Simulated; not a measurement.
V_Ta in epsilon TaN (start: the Ta(1,3-fold) site; 72-site cell, 4×4×4 Γ-centred sampling), charge 0. All values below come from PBE, PAW (plane waves to 420 eV).

| Quantity | Result |
|---|---|
| total energy of the defect cell | -361533.2454 eV |
| total energy of the perfect cell | -371469.2101 eV |
| μ(Ta) in bcc Ta, atoms added −1 | -9932.2503 eV |
| Δμ(Ta), N-rich | -1.661 eV |

Work out the formation energy.

E_f = E(defect) − E(perfect) − Σ n μ = 9935.965 − (9933.911) = 2.05 eV.
